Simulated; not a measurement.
Start from FeS₂ (space group Pa-3, No. 205; a = 5.404 Å; non-magnetic).

(Cell as relaxed with PBE.)

Levels (PAW, earlier PAW set): PBE (420 eV, without spin-orbit coupling); PBEsol (420 eV, scalar-relativistic without spin-orbit coupling).

Each level relaxes its own structure.

```csv
quantity,PBE,PBEsol
volume per atom,13.15 Å³,12.57 Å³
lattice parameter a,10.211 bohr,10.060 bohr
band gap,0.39 eV,0.24 eV
gap character,"indirect, a point along ⟨100⟩, about 0.5 Å⁻¹ from Γ → Γ","indirect, a point along ⟨100⟩, about 0.5 Å⁻¹ from Γ → Γ"
electron mass,0.37 mₑ,0.32 mₑ
```

PBE's volume per atom lies 0.574 Å³ above PBEsol's (4.6 %); PBE's lattice parameter a lies 0.151 bohr above PBEsol's (1.5 %); PBE's band gap lies 0.15 eV above PBEsol's; the two agree on the gap character. Neither level is exact; PBEsol is the comparison here, not a measurement.

Masses are band curvatures over ±0.01 Å⁻¹ around the edge. Stability against distortions was not tested. Seeded moments were not kept for the base. All final runs are without spin polarisation. A zero or small gap of FeS2 can be the functional's error rather than a property of the material.
